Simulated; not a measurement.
The reference is ZrSe2 in the CdI2 type structure (space group P-3m1, No. 164; a = 3.7351 Å, c = 6.0315 Å; layered, stacked along the Cartesian z axis). Axes: x lies along a and z along c of the hexagonal cell.

Calculations: plane-wave PAW DFT at the PBE-D3(BJ) level (unnamed code 420 eV), no spin-orbit coupling.

Before the change:

Shortest interatomic distance: 268.4 pm
Band gap: zero

It is then changed as follows: a pure shear with ε_xy = ε_yx = -0.0134; the atoms relax in the strained cell.

### Question
Estimate the effect on the energy relative to the base, shortest interatomic distance, largest internal atomic displacement and band gap.

### Answer
The energy rises by 2.4 meV/atom; the shortest interatomic distance drops by 1.00 pm, from 268.4 pm to 267.5 pm; the largest internal atomic displacement amounts to 0.014 Å; the band gap stays zero.

No phonon test of stability was made. The final runs are not spin-polarised. Gaps under 0.05 eV, about the width of the smearing, are given as zero. The zero or small gap of ZrSe2 can change with the level of theory.
